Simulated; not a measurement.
Start from VBiO4 (space group I4_1/a, No. 88).

```xyz
12
Lattice="-2.5607 2.5607 5.8106 2.5607 -2.5607 5.8106 2.5607 2.5607 -5.8106" Properties=species:S:1:pos:R:3 pbc="T T T"
Bi     0.0000     2.5607     2.9053
Bi     0.0000     0.0000     0.0000
V      2.5607     0.0000     2.9053
V      0.0000     0.0000     5.8106
O      3.2731    -1.2750     3.8203
O      1.8483     1.2750     3.8203
O      1.2750     0.7124     6.7256
O      1.2858     1.8483     0.9150
O     -0.7124     1.2750     4.8956
O      3.2731     1.2858    -0.9150
O      1.2858    -0.7124     1.9903
O      3.8357     0.7124     1.9903
```

Computed with Kohn–Sham DFT with the r2SCAN functional, run with PAW and 500 eV plane waves, no SOC.

Base values:

| Item | Result |
|---|---|
| Smallest direct gap | 2.52 eV |

It is then changed as follows: every lattice vector is stretched by 1.48 %, atoms relaxed at fixed cell.

Q: What does the calculation give for the smallest direct gap after the change?

A: The smallest direct gap increases by 0.10 eV (2.52 eV → 2.62 eV).

Q: Estimate the mean deformation potential ΔEg/Δln V of the fundamental gap, which is indirect here.

A: The mean deformation potential ΔEg/Δln V of the indirect gap is +3.1 eV (the indirect gap goes from 2.46 eV to 2.59 eV).

Spin-orbit coupling, missing from the scalar runs, can matter with Bi. The changed cell carries an imposed strain. Stability against distortions was not tested. Seeded moments were not kept for the base. All final runs are without spin polarisation.
